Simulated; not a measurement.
# WSi2: element substitutions

Start from WSi2 (space group I4/mmm, No. 139; a = 3.2029 Å, c = 7.8165 Å).

Each row replaces one element on all its sites; cell and atoms are relaxed.

Levels (PAW, earlier PAW set): PBEsol (420 eV, no spin-orbit coupling); r2SCAN (500 eV, no spin-orbit coupling); PBEsol+SOC (420 eV, noncollinear with spin-orbit coupling).

Pressures by level, all at the geometries relaxed with PBEsol:

```csv
case,PBEsol,r2SCAN,PBEsol+SOC
base,0.0 GPa,0.9 GPa,-0.1 GPa
W → Os,0.0 GPa,0.7 GPa,0.2 GPa
W → Bi,0.0 GPa,2.0 GPa,0.9 GPa
```

Single points use the geometry relaxed with PBEsol. Their cutoffs differ, which shifts pressures a little. The spin-orbit shifts are approximate. Stability against distortions was not tested. As relaxed here, OsSi2 and BiSi2 are hypothetical phases, not in the database extracts checked. The runs without spin-orbit coupling are not spin-polarised. An odd electron count without spin: BiSi2. BiSi2 changed shape or symmetry markedly on relaxing and may have left the parent's structure type. OsSi2 has a high density of states at the Fermi level and may be magnetic at this level.
